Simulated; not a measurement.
Consider Ga$_{2}$O$_{3}$ (space group R-3m, No. 166; a = 2.988 Å, c = 22.852 Å (hexagonal axes); a hypothetical phase, not in the database extracts checked). Axes: x lies along a and z along c of the hexagonal cell.

Calculations: PBEsol (plane waves to 420 eV, PAW, no SOC).

Strains are applied to the cell and any free atomic positions relax; under biaxial strain the out-of-plane vector relaxes too.

One change was made to it. Results:

```json
[
 {"quantity": "smallest direct gap", "base": "2.90 eV", "after": "3.34 eV"},
 {"quantity": "band gap", "base": "2.85 eV", "after": "3.28 eV"},
 {"quantity": "volume per atom", "base": "11.78 Å³", "after": "11.50 Å³"},
 {"quantity": "electron mass", "base": "0.51 mₑ along c, 0.29 mₑ across (at Γ)", "after": "0.57 mₑ along c, 0.31 mₑ across (at Γ)"}
]
```

**Question.** What was done to the base?
(A) biaxial strain −2.22 %, plane normal [001], relaxed out of plane
(B) isotropic strain +2.92 %
(C) tensor shear ε_yz = +1.61 %
(D) isotropic strain −1.91 %

**Answer.** A, biaxial strain −2.22 %, plane normal [001], relaxed out of plane. For comparison, the band gap in the other runs: tensor shear ε_yz = +1.61 % gives 2.84 eV; isotropic strain −1.91 % gives 3.11 eV; isotropic strain +2.92 % gives 2.40 eV.

Masses are band curvatures over ±0.01 Å⁻¹ around the edge. Stability against distortions was not tested. The structure is layered, and PBEsol was run without a dispersion correction, so the layer spacing, and with it c and the volumes, is uncertain.

The program is a quantum-chemistry and plane-wave code.
